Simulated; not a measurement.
Slip on {110} along 1/2<110> across zinc blende crystals. Tilted periodic cells with one fault, atoms relaxed along the normal alone, height of the stack held; peaks read from 12 or 18 points a line.

Candidates: InP (zinc blende), cut in the gap of 2.11 Å; GaP (zinc blende), cut in the gap of 1.95 Å; BP (zinc blende), cut in the gap of 1.61 Å; SiC (zinc blende, 3C), cut in the gap of 1.55 Å. Spin-orbit coupling is left out.

Task: Put the candidates in order of highest fault energy, lowest first, for the program with PBE.

Result: InP (zinc blende), cut in the gap of 2.11 Å (1.1 J/m²), GaP (zinc blende), cut in the gap of 1.95 Å (1.7 J/m²), BP (zinc blende), cut in the gap of 1.61 Å (4.6 J/m²), SiC (zinc blende, 3C), cut in the gap of 1.55 Å (4.9 J/m²)
